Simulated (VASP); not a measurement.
TaC: energy against strain

TaC (rock salt, Fm-3m, 10.966 Å³/atom and stress up to 0.03 GPa in the relaxed cell, cube axes along x, y and z) under a strain ε along a cube axis (axis z), the other axes held. PBEsol in VASP (plane waves, PAW), 600 eV, 18×18×18 Γ-centred mesh, Methfessel-Paxton smearing 0.10 eV; ions are relaxed, or left where forces stay under 0.02 eV/Å, within the symmetry of each cell.

Here s stands for strain and y for E less E0.

| strain (%) | E less E0 (meV/atom) |
|---|---|
| -3.00 | ? |
| -1.50 | 5.86 |
| -1.00 | 2.59 |
| -0.50 | 0.66 |
| 0.00 | 0.00 |
| 0.50 | 0.57 |
| 1.00 | 2.32 |
| 1.50 | 5.22 |

The 7 complete rows are fitted with a parabola, y against s. Least squares gives y = -0.002 - 0.1821·s + 2.4624·s². Residuals (row less fit): 0.048, -0.053, -0.045, 0.002, 0.047, 0.042, -0.045; standard error 0.057 (degrees of freedom: 4). Twice the quadratic coefficient over the volume, 2 × 2.4624 meV × 10⁴ × 0.1602 / 10.966 Å³, is the elastic constant C11 = about 720 GPa.

Q: What does the fit predict for y at s = -3.00, and how far is the calculated value from it?

A: y = -0.002 - 0.1821 × (-3.0) + 2.4624 × (-3.0)² = 22.706 meV/atom. The calculation gives 25.08 meV/atom, 2.374 meV/atom above the prediction (9.5 % of the range of y in the table). The row lies outside the fitted rows, so this is an extrapolation. From the scatter of the fitted rows alone, a prediction at this place has a standard error of 0.219 meV/atom, so the miss is 10.8 times that.

A polynomial of degree 3 through the 12 other runs of the series gives 24.64 there, so most of the miss is curvature that the fit leaves out. In a metal these values are sensitive to mesh and smearing; energies are taken to zero smearing, stresses follow the free energy. For TaC: the electron count is odd and the run is not spin-polarised, which forces a metal. Rows are the converged runs of the series near zero and its far end, less any whose ions stayed unrelaxed beside relaxed ones; series whose fitted rows scatter by over a few per cent of the range, as at a crossing or softening among them, aren't shown in this form. Most that stay on the fit to the last digits aren't either.
